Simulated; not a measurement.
For SiO₂ (P4₁2₁2, No. 92), PBEsol (PAW) gives:

| Quantity | Value |
|---|---|
| lattice parameter a | 5.030 Å |
| lattice parameter c | 7.013 Å |
| bulk modulus | 13.1 GPa |
| cohesive energy | 6.76 eV/atom |

Q: What does r²SCAN+rVV10 (PAW) give for the same quantities?

A: 
- lattice constant a: 4.896 Å (falls by 2.7 %)
- lattice parameter c: 6.745 Å (falls by 3.8 %)
- bulk modulus: 17.2 GPa (increases by 31 %)
- cohesive energy: 6.55 eV/atom (decreases by 0.21 eV/atom)

Changes are worked out from the printed values.

Unless a cell is named, each level is at its own relaxed cell (PBEsol 14.78, r²SCAN+rVV10 13.47 Å³/atom).

The program's density-functional and Hartree–Fock values are scalar-relativistic unless marked +SOC, with PAW data made under PBE.
